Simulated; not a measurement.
H on the 1x1 (01-12) surface of corundum (cut with top plane 2 O), one in a 1x1 cell, energies for each (24.9 Å²). Energies are against ½ H2(g), without zero-point or thermal terms; each row is named by its start.

Host crystal: corundum, with a band gap (PBE, scalar-relativistic without spin-orbit coupling).

All values below come from PBE (plane waves to 420 eV, PAW).

Slab: 31 atoms, 9.1 Å thick at the start under the adsorbate (thin: gaps and levels are the slab's own); k 4x4x1, smearing 0.01 eV, dipole-corrected; 14 atoms held, the rest relaxed; each run with such symmetry as its start has; spin-polarised, no spin-orbit, no U, no dispersion correction.

A negative adsorption energy means that the adsorbate is more stable on the surface than in its reference. Starts that drift may end in the same place. Heights count from the host atoms within 0.3 Å of the top one.

```tsv
starting site	E_ads (eV)	height (Å)	nearest host atom (Å)	bonded to	change of the vacuum step (eV)	lateral drift (Å)	moment (μB)
top O	1.53	0.77	O 1.00	O	0.80	0.8	1.0
top Al	2.10	1.42	Al 1.87	Al	0.12	0.5	1.0
over O at depth 0.9 Å (the adsorbate is not bonded to the surface)	2.09	1.00	Al 2.02	none within bonding distance	0.12	1.3	1.0
hollow beside O	2.10	1.42	Al 1.87	Al	0.13	1.2	1.0
hollow beside Al	2.10	1.43	Al 1.87	Al	0.11	1.4	1.0
```
